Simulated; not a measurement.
A structure of Ir-slab on HfN(111), Hf-ended-slab (a run towards one local minimum of the spacing) (the planes next to the gap being Hf below and Ir above; layers strained to one cell) off equilibrium:

```yaml
crystal:
  lattice:
    - [5.49537, 0.00000, 0.00000]
    - [-2.74769, 4.75913, 0.00000]
    - [0.00000, 0.00000, 35.17000]
  atoms:
    - { symbol: Hf, position: [0.33333, 0.33333, 0.25590] }
    - { symbol: Hf, position: [0.66667, 0.00000, 0.25590] }
    - { symbol: Hf, position: [0.00000, 0.66667, 0.25590] }
    - { symbol: N, position: [0.33333, 0.00000, 0.29300] }
    - { symbol: N, position: [0.66667, 0.66667, 0.29300] }
    - { symbol: N, position: [0.00000, 0.33333, 0.29300] }
    - { symbol: Hf, position: [0.00000, 0.00000, 0.33010] }
    - { symbol: Hf, position: [0.33333, 0.66667, 0.33010] }
    - { symbol: Hf, position: [0.66667, 0.33333, 0.33010] }
    - { symbol: N, position: [0.33333, 0.33333, 0.36720] }
    - { symbol: N, position: [0.66667, 0.00000, 0.36720] }
    - { symbol: N, position: [0.00000, 0.66667, 0.36720] }
    - { symbol: Hf, position: [0.33333, 0.00000, 0.40430] }
    - { symbol: Hf, position: [0.66667, 0.66667, 0.40430] }
    - { symbol: Hf, position: [0.00000, 0.33333, 0.40430] }
    - { symbol: N, position: [0.00000, 0.00000, 0.44140] }
    - { symbol: N, position: [0.33333, 0.66667, 0.44140] }
    - { symbol: N, position: [0.66667, 0.33333, 0.44140] }
    - { symbol: Hf, position: [0.33333, 0.33333, 0.47850] }
    - { symbol: Hf, position: [0.66667, 0.00000, 0.47850] }
    - { symbol: Hf, position: [0.00000, 0.66667, 0.47850] }
    - { symbol: Ir, position: [0.33333, 0.16667, 0.55499] }
    - { symbol: Ir, position: [0.33333, 0.66667, 0.55499] }
    - { symbol: Ir, position: [0.83333, 0.16667, 0.55499] }
    - { symbol: Ir, position: [0.83333, 0.66667, 0.55499] }
    - { symbol: Ir, position: [0.50000, 0.50000, 0.61803] }
    - { symbol: Ir, position: [0.50000, 0.00000, 0.61803] }
    - { symbol: Ir, position: [0.00000, 0.50000, 0.61803] }
    - { symbol: Ir, position: [0.00000, 0.00000, 0.61803] }
    - { symbol: Ir, position: [0.66667, 0.33333, 0.68106] }
    - { symbol: Ir, position: [0.66667, 0.83333, 0.68106] }
    - { symbol: Ir, position: [0.16667, 0.33333, 0.68106] }
    - { symbol: Ir, position: [0.16667, 0.83333, 0.68106] }
    - { symbol: Ir, position: [0.33333, 0.16667, 0.74410] }
    - { symbol: Ir, position: [0.33333, 0.66667, 0.74410] }
    - { symbol: Ir, position: [0.83333, 0.16667, 0.74410] }
    - { symbol: Ir, position: [0.83333, 0.66667, 0.74410] }
```

All values below come from PBE+D3(BJ) (plane waves to 420 eV, PAW). Spin–orbit coupling is left out. Its k-point mesh 7×7×1, Fermi–Dirac width 0.05 eV. A dipole correction is on.

Problem. What forces act on the atoms (eV/Å, in the order given)?

Solution. 
| atom | Fx | Fy | Fz |
|---|---|---|---|
| Hf1 | 0.003 | -0.006 | 0.328 |
| Hf2 | 0.004 | 0.005 | 0.328 |
| Hf3 | -0.007 | 0.001 | 0.328 |
| N4 | -0.001 | 0.001 | 0.194 |
| N5 | 0.001 | 0.001 | 0.194 |
| N6 | 0.000 | -0.001 | 0.194 |
| Hf7 | 0.000 | 0.000 | -1.237 |
| Hf8 | 0.000 | 0.000 | -1.188 |
| Hf9 | 0.000 | 0.000 | -1.219 |
| N10 | 0.000 | -0.003 | 0.041 |
| N11 | 0.003 | 0.001 | 0.041 |
| N12 | -0.003 | 0.002 | 0.041 |
| Hf13 | 0.039 | -0.050 | 1.126 |
| Hf14 | -0.063 | -0.009 | 1.126 |
| Hf15 | 0.024 | 0.059 | 1.126 |
| N16 | 0.000 | 0.000 | 0.031 |
| N17 | 0.000 | 0.000 | -0.377 |
| N18 | 0.000 | 0.000 | 0.016 |
| Hf19 | -0.287 | 0.546 | 1.618 |
| Hf20 | -0.329 | -0.522 | 1.618 |
| Hf21 | 0.617 | -0.024 | 1.618 |
| Ir22 | 0.133 | -0.364 | -1.148 |
| Ir23 | 0.000 | 0.000 | -1.368 |
| Ir24 | 0.248 | 0.297 | -1.148 |
| Ir25 | -0.382 | 0.066 | -1.148 |
| Ir26 | -0.150 | -0.174 | 0.039 |
| Ir27 | 0.226 | -0.043 | 0.039 |
| Ir28 | -0.076 | 0.217 | 0.039 |
| Ir29 | 0.000 | 0.000 | -0.118 |
| Ir30 | 0.000 | 0.000 | 0.212 |
| Ir31 | -0.005 | -0.009 | 0.291 |
| Ir32 | -0.005 | 0.009 | 0.291 |
| Ir33 | 0.010 | 0.000 | 0.291 |
| Ir34 | 0.032 | -0.039 | -0.562 |
| Ir35 | 0.000 | 0.000 | -0.530 |
| Ir36 | 0.017 | 0.047 | -0.562 |
| Ir37 | -0.050 | -0.009 | -0.562 |
